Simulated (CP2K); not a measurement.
Worked example: self-consistent single point of ZrMnF6 (Fm-3m, 8 atoms in the cell) in CP2K.

Level of theory: PBEsol, GPW, DZVP-MOLOPT-SR-GTH basis, GTH-PBE potentials (GTH_POTENTIALS) (CP2K).

```xyz
8
Lattice="5.8486 0.0000 0.0000 2.9243 5.0650 0.0000 2.9243 1.6883 4.7754" Properties=species:S:1:pos:R:3 pbc="T T T"
Zr     5.8486     3.3767     2.3877
Mn     0.0000     0.0000     0.0000
F      5.8486     1.7221     1.2177
F      5.8486     5.0313     3.5577
F      4.4157     4.2040     1.2177
F      7.2815     2.5494     3.5577
F      4.4157     2.5494     3.5577
F      7.2815     4.2040     1.2177
```
Moments meant for the start (each program seeds them in its own way; μB, in the order of the atoms Zr Mn F F F F F F): 0.0 4.0 0.0 0.0 0.0 0.0 0.0 0.0.

Reference input (self-consistent single point, DFT PBEsol, GPW, DZVP-MOLOPT-SR-GTH basis, GTH-PBE potentials (GTH_POTENTIALS)): UKS = T; CUTOFF = 600 Ry; REL_CUTOFF = 40 Ry; SMEAR/METHOD = FERMI_DIRAC; ELECTRONIC_TEMPERATURE = 232.09 K; KPOINTS/SCHEME = MONKHORST-PACK 4 4 4; GAMMA_CENTERED = T; XC_FUNCTIONAL = PBE:PBESOL; Zr/BASIS_SET = DZVP-MOLOPT-SR-GTH; Zr/POTENTIAL = GTH-PBE-q12; Mn/BASIS_SET = DZVP-MOLOPT-SR-GTH; Mn/POTENTIAL = GTH-PBE-q15. This run's input differs from it in these lines:

```diff
@@ -41,4 +41,3 @@
     &KPOINTS
-      SCHEME MONKHORST-PACK 4 4 4
-      GAMMA_CENTERED T
+      SCHEME MONKHORST-PACK 3 3 3
     &END KPOINTS
```

The program printed (abridged):

```
 SCF WAVEFUNCTION OPTIMIZATION

  Step     Update method      Time    Convergence         Total energy    Change
     1 NoMix/Diag. 0.20E+00      -     1.04908315      -296.1357992930 -2.96E+02
     2 Broy./Diag. 0.20E+00      -     0.02195842      -288.5568409703  7.58E+00
     3 Broy./Diag. 0.20E+00      -     0.02918442      -293.7463074388 -5.19E+00
     4 Broy./Diag. 0.20E+00      -     0.01035780      -296.6219086012 -2.88E+00
     5 Broy./Diag. 0.20E+00      -     0.00524192      -296.0591231090  5.63E-01
     6 Broy./Diag. 0.20E+00      -     0.00277892      -296.5405314983 -4.81E-01
   [... 10 lines left out ...]
    17 Broy./Diag. 0.20E+00      -     0.00000503      -296.4854758441  1.15E-04
    18 Broy./Diag. 0.20E+00      -     0.00000195      -296.4855690059 -9.32E-05
    19 Broy./Diag. 0.20E+00      -     0.00000033      -296.4855880558 -1.90E-05
    20 Broy./Diag. 0.20E+00      -     0.00000006      -296.4855850536  3.00E-06
  *** SCF run converged in    20 steps ***

  Overlap energy of the core charge distribution:               0.00000000001666
  Self energy of the core charge distribution:               -646.19768864383991
  Core Hamiltonian energy:                                    175.97660813035543
  Hartree energy:                                             218.74146836523599
  Exchange-correlation energy:                                -45.00597290532750
  Electronic entropic energy:                                  -0.00000000000002
  Fermi energy:                                                 0.14769587662136

  Total energy:                                              -296.48558505355930
  Total energy (extrapolated to T->0):                       -296.48558505355930

   [... lines left out ...]

 STRESS| Analytical stress tensor [bar]
 STRESS|                        x                   y                   z
 STRESS|      x       -1.83969881480E+04   5.18068349321E+01   3.66329606617E+01
 STRESS|      y        5.18068349321E+01  -1.84569066249E+04   2.11569266311E+01
 STRESS|      z        3.66329606617E+01   2.11569266311E+01  -1.84718309848E+04
 STRESS| 1/3 Trace                                            -1.84419085859E+04
```

The run converged in 20 iterations. Against the reference run the free energy stays essentially unchanged (within 1 meV/atom), the pressure hardly changes (-1.85 to -1.84 GPa), the largest force moves little (0.267 to 0.265 eV/Å), the gap on the mesh goes from 2.605 to 2.722 eV and the size of the net moment stays at 0.62 μB/atom.

The starting cell comes from a database of computed structures (which also holds hypothetical and non-ambient phases and stackings), without a prior relaxation at this level. Its lattice was rescaled by a random factor within 2.5 % of one. With one magnetic atom in the cell only a parallel order is possible. Values carry the incompleteness of an atom-centred basis. The potentials were made for another functional than the one used. Another mesh or the band path of this cell gives a smaller gap, so this value is not converged in the mesh.

Cost on one core of a shared machine: roughly 90 s.
